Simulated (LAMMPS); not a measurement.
Melts of Au (fcc) with 25 % of Au sites Pd cooled to 300 K at several rates.

Model: classical MD, pair style eam, the elements' _u3.eam files (universal-3 set of Foiles, Baskes and Daw), run in LAMMPS.

```json
[
 {"cooling rate (K/s)": "1e+12", "energy above the crystal": "0.017 eV/atom", "state": "crystallised", "density": "17.5 g/cm³ (one sample)", "coordination number of Au by Pd": "3.13 (counted to 3.42 Å)", "rough cost": "40 core-minutes"},
 {"cooling rate (K/s)": "1e+13", "energy above the crystal": "0.063 eV/atom", "state": "partly crystallised", "density": "17.2 g/cm³ (one sample)", "coordination number of Au by Pd": "3.34 (counted to 3.66 Å)", "rough cost": "4 core-minutes"},
 {"cooling rate (K/s)": "1e+14", "energy above the crystal": "0.066 eV/atom", "state": "glass", "density": "17.2 g/cm³ (one sample)", "coordination number of Au by Pd": "3.31 (counted to 3.66 Å)", "rough cost": "2.8 core-minutes"}
]
```

Costs are rough and include melting and analysis.

Caution (rows 1e+12; 1e+13): the cell keeps the atom count and shape of the starting crystal, which eases freezing.
